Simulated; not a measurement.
# Worked example: self-consistent single point of MgI2 (P-3m1, 3 atoms in the cell) in the unnamed code

Computed with PBE0, PAW files made with PBE (plane waves; the unnamed code).

The input file:

Unnamed-code input:
```yaml
crystal:
  lattice:
    - [4.194841, 0.000000, 0.000000]
    - [-2.097420, 3.632838, 0.000000]
    - [0.000000, 0.000000, 7.104309]
  atoms:
    - { symbol: Mg, position: [0.000000, 0.000000, 0.000000] }
    - { symbol: I, position: [0.333333, 0.666667, 0.234080] }
    - { symbol: I, position: [0.666667, 0.333333, 0.765920] }
basis:
  ecutwfc: 420.0 eV
kpoints:
  mp_grid:
    grid: [5, 5, 3]
hamiltonian:
  xc: pbe0
  pseudopotentials:
    paw: { folder: ./paw }
    kind: paw
scf:
  occupations:
    method: fixed
output:
  forces: true
  eigenvalues: true
  stress: true
```

Output, abridged:

```
WARN the atoms were moved onto the symmetric positions of the space group found under crystal.symmetry.tolerance 1.0e-5 (fractional …
WARN output.stress: scf.convergence.dr2_threshold = 1e-7 eV (the SCF's general default) is looser than the 3e-10 eV advised for a printed stress (1e-10 eV for …
WARN output.stress: scf.exx.energy_threshold = 1e-6 eV is looser than the 3e-8 eV advised for a stress under a hybrid functional (1e-8 eV for each atom of the …
WARN dft: RAYON_NUM_THREADS=1 ignored (pool sized by the plan → 1); use --threads N
Pseudopotentials: kind: paw
Pseudopotential: Mg, paw, valence charge 10
Pseudopotential: I, paw, valence charge 17
davidson cushion auto → on  (no smearing: the cushion is to keep the highest requested band from converging to the state above it …
Crystal: 3 atoms, lattice volume = 108.264 Å³
Basis set: ecut = 420 eV, 2057 PW (Γ), exchange–correlation on 60×60×96 points (8 copies of the dense FFT grid, shifted against one another)
Bands: 27, of which v1, the nominal top of the filled ones, is band 22 counted from 1 (21 counted from 0)
Symmetry: 12 space group operations
Space group: P-3m1 (ITA 164), of the structure as read, at distance tolerance 4.8e-5 Å
k-points: 12 of 75
PAW frozen core: Mg, regenerated for the run's functional, and the local potential with it
PAW frozen core: I, regenerated for the run's functional, and the local potential with it
Initial density: superposition of atomic densities (chi_scale 0.1, normalization cell, long waves kept (reshape's long-wave potential 0.18 eV rms))
Initial wavefunctions: pseudopotential atomic-orbital guess
Eigensolver: davidson
Functional: x = pbe(κ = 0.804, μ = 0.2195149727645171), c = pbe(β = 0.06672455060314922), warm-up for x = 0.75 pbe(κ = 0.804, μ = 0.2195149727645171) + 0.25 exact, c = pbe(β = 0.06672455060314922)
   [... inner SCF lines left out ...]
SCF 1 stopped early in 5 iterations: F = -16953.014070 eV  dr2 = 1.31e-4
Functional: x = 0.75 pbe(κ = 0.804, μ = 0.2195149727645171) + 0.25 exact, c = pbe(β = 0.06672455060314922)
Exchange kernel: α = 0.2500, full range, Wigner–Seitz truncation, v(0) = 13903.7770 eV·Å³, q-mesh 5×5×3, nearest image of the exchange supercell L = 20.97 Å, …
SCF 2 stopped early in 5 iterations: F = -16961.302771 eV  dr2 = 2.50e-6
hybrid outer 1: dexx = +7.925e-3 eV, tail = 5.51e-5 eV
Exchange kernel: α = 0.2500, full range, Wigner–Seitz truncation, v(0) = 13903.7770 eV·Å³, q-mesh 5×5×3, nearest image of the exchange supercell L = 20.97 Å, …
SCF 3 converged in 6 iterations: F = -16961.302751 eV  dr2 = 5.60e-10
hybrid outer 2: dexx = +4.070e-7 eV, tail = 3.04e-8 eV, Δε = 3.95e-3 eV (about 1.88e-4 eV left of the loop's levels), ΔF = 1.52e-2 eV/Å (tail 3.35e-3)
Exchange kernel: α = 0.2500, full range, Wigner–Seitz truncation, v(0) = 13903.7770 eV·Å³, q-mesh 5×5×3, nearest image of the exchange supercell L = 20.97 Å, …
SCF 4 converged in 2 iterations: F = -16961.302751 eV  dr2 = 9.11e-11
hybrid outer 3: dexx = +2.995e-10 eV, tail = 2.18e-10 eV, Δε = 5.60e-5 eV (about 1.06e-5 eV left of the loop's levels), ΔF = 3.16e-4 eV/Å (tail 2.64e-4)
the search or the solves at the SCF's close seem to have found levels that the self-consistency loop had missed (the run counts 1) …
hybrid SCF converged: 3 outer / 13 inner (+5 warm-up), last move |dexx| = 3.00e-10 eV, tail = 2.18e-10 eV
Stability not checked (fock_operator)
Free energy (F): -16961.302751 eV
Frozen-core exchange: fock
Harris-Foulkes:  -16961.302751 eV  (|F-HF|=3.27e-11)
Internal energy: -16961.302751 eV  (E = F + TS)
E sigma→0 (E₀):  -16961.302751 eV
Fermi energy:    3.222816 eV
--- Per-component energies (eV) ---
  E_band       = -1275.427122
  E_kinetic    = 388.649626
  E_local      = -6515.193596  (includes V_loc(G=0)·N_el)
  E_nonlocal   = 422.016888
  E_hartree    = 2758.314035
  E_xc         = -187.312132
  E_vxc        = -198.346438  (∫ρ·V_xc dr)
  E_exx        = -170.060685  (= α·E_x^exact, valence–valence)
  E_paw        = -9762.756666  (= ΣΔE_a)
  E_vpaw       = -549.054782  (= ΣTr[D̂ρ^β])
  E_aug_tail   = -0.005149  (compensation charges beyond the density's cutoff)
  E_ewald      = -3894.222740
  E_core_change = -0.732332  (= ΣΔE_core)
  E_smearing   = -0.000000  (= −TS)
  E_closure    = 0.000000  (closes the sum)
  Σ components = -16961.302751   (vs F -16961.302751, Δ=0.00e0)
--- Forces (eV/Å), atoms counted from 1 ---
  atom   1  Mg     0.00000000     0.00000000     0.00000000
  atom   2  I      0.00000000     0.00000000    -0.09174207
  atom   3  I     -0.00000000    -0.00000000     0.09174207
  max |Σ_I F_I| component: 1.39e-17 eV/Å
--- Stress (GPa, compression-positive) ---
       -0.274081      -0.000000      -0.000000
       -0.000000      -0.274081      -0.000000
       -0.000000      -0.000000      -0.007278
  P = ⅓ Tr σ = -0.1851 GPa (-1.851 kbar)
  The stress holds the Pulay correction. Without it, at fixed plane waves, as pw.x and ABINIT print it: P = -0.2007 GPa
--- Band table (eV; the first three rows and the last of 12) ---
  k-point 0: bands = ["-76.9958", "-42.6825", "-42.6825", "-42.6819", "-42.6819", "-42.6685", "-42.6685", "-42.6683", "-42.6683", "-42.6616", "-42.6613", "-41.8922", "-41.8904", "-41.8904", "-9.7200", "-8.9940", "-0.3212", "2.8477", "2.8477", [...]
  k-point 1: bands = ["-76.9958", "-42.6825", "-42.6825", "-42.6819", "-42.6819", "-42.6684", "-42.6684", "-42.6683", "-42.6683", "-42.6616", "-42.6613", "-41.8922", "-41.8904", "-41.8904", "-9.6433", "-9.0971", "0.1531", "2.3394", "2.8956", [...]
  k-point 2: bands = ["-76.9957", "-42.6822", "-42.6822", "-42.6820", "-42.6817", "-42.6688", "-42.6687", "-42.6681", "-42.6681", "-42.6615", "-42.6612", "-41.8919", "-41.8911", "-41.8906", "-9.5096", "-8.8884", "-0.0616", "1.5042", "2.1209", [...]
  k-point 11: bands = ["-76.9957", "-42.6820", "-42.6816", "-42.6815", "-42.6814", "-42.6688", "-42.6685", "-42.6684", "-42.6682", "-42.6612", "-42.6611", "-41.8921", "-41.8913", "-41.8912", "-8.8707", "-8.7709", "-0.3219", "0.3005", "0.9967", [...]
```

The run converged, with 18 iterations in all over 4 SCF loops.

The starting cell comes from a database of computed structures (which also holds hypothetical and non-ambient phases and stackings), without a prior relaxation at this level. Its lattice was rescaled by a random factor within 2.5 % of one. Spin-orbit coupling is off. The unnamed code's pressure includes its estimate of the finite-basis (Pulay) stress.

Cost on one core of a shared machine: roughly 60 s.
